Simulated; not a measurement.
**A computed series for hypothetical rutile TaSe2: element substitutions**

Take TaSe2 in the rutile structure (space group P4_2/mnm, No. 136; a hypothetical phase, not in the database extracts checked) as the base.

TaSe$_{2}$ has the tetragonal space group P4₂/mnm (No. 136), the rutile structure, Pearson symbol tP6. Cell: a = b = 6.2957 Å, c = 3.4233 Å, α = β = γ = 90.00°. Ta on 2a sees 6 Se at 2.525–2.595 Å (octahedral). Se on 4g sees 3 Ta at 2.525–2.595 Å. (Neighbours: up to the widest gap in distance over summed covalent radii, below 1.35, at either atom; cation-cation and far metal-metal contacts left out.)

Each row replaces one element on all its sites; cell and atoms are relaxed.

Level of theory: PBEsol, no SOC.

Candidates:
(a) Se → Ge
(b) Se → Br
(c) Se → S

For the base:

Lattice parameter a: 6.296 Å

**Question.** Order them by lattice parameter a, highest first.

**Answer.** (a) Se → Ge (6.879 Å), (b) Se → Br (6.569 Å), (c) Se → S (5.977 Å)

No phonon test of stability was made. As relaxed here, TaGe2, TaBr2 and TaS2 are hypothetical phases, not in the database extracts checked. No Hubbard U is applied, and correlation can decide whether such a compound is a metal. All final runs are without spin polarisation. TaGe2 changed shape or symmetry markedly on relaxing and may have left the parent's structure type.
